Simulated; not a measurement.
# A computed series for P: point defects

Consider a 16-atom supercell of P in the black-P type structure (space group Cmce, No. 64; layered, stacked along the Cartesian y axis) at its relaxed geometry. At the level used here the relaxation shortens the crystal's axis along z from 4.38 to 3.83 Å and leaves the host metallic, whereas real black phosphorus is a semiconductor.

```
CELL_PARAMETERS angstrom
      1.67496    -4.94909    -3.82668
      6.69983     0.00000     0.00000
     -1.67496    -4.94909     3.82668
ATOMIC_POSITIONS crystal
  P  0.36041 0.26421 0.41723
  P  0.86041 0.51421 0.91723
  P  0.36041 0.76421 0.41723
  P  0.86041 0.01421 0.91723
  P  0.13959 0.48579 0.08277
  P  0.63959 0.73579 0.58277
  P  0.13959 0.98579 0.08277
  P  0.63959 0.23579 0.58277
  P  0.66723 0.36079 0.11041
  P  0.16723 0.61079 0.61041
  P  0.66723 0.86079 0.11041
  P  0.16723 0.11079 0.61041
  P  0.83277 0.38921 0.38959
  P  0.33277 0.63921 0.88959
  P  0.83277 0.88921 0.38959
  P  0.33277 0.13921 0.88959
```

One neutral defect a cell, atoms relaxed at fixed cell.

Method: PBEsol-D3(BJ), PAW, 420 eV (without spin-orbit coupling).

```csv
case,largest displacement of a host atom from its site in the perfect cell,pressure
perfect supercell,–,0.0 GPa
"H interstitial (started 1.79 Å from the nearest host atom), symmetric start",0.20 Å,0.5 GPa
As on a P site,?,?
"Ga on a P site, symmetric start",0.22 Å,0.4 GPa
"Si on a P site, symmetric start",0.17 Å,-0.2 GPa
"Ru on a P site, symmetric start",0.27 Å,-2.5 GPa
```

Task: Complete the table.

Result: 
- As on a P site, largest displacement of a host atom from its site in the perfect cell: 0.10 Å
- As on a P site, pressure: 1.1 GPa

In so small a cell the defect repeats every few ångströms: this is an ordered compound, not a dilute defect. A symmetric start means that the host atoms began on their perfect-crystal sites; with the defect in it this supercell has no symmetry left (P1), so none was held. The As cell started slightly shaken. The final runs are not spin-polarised.
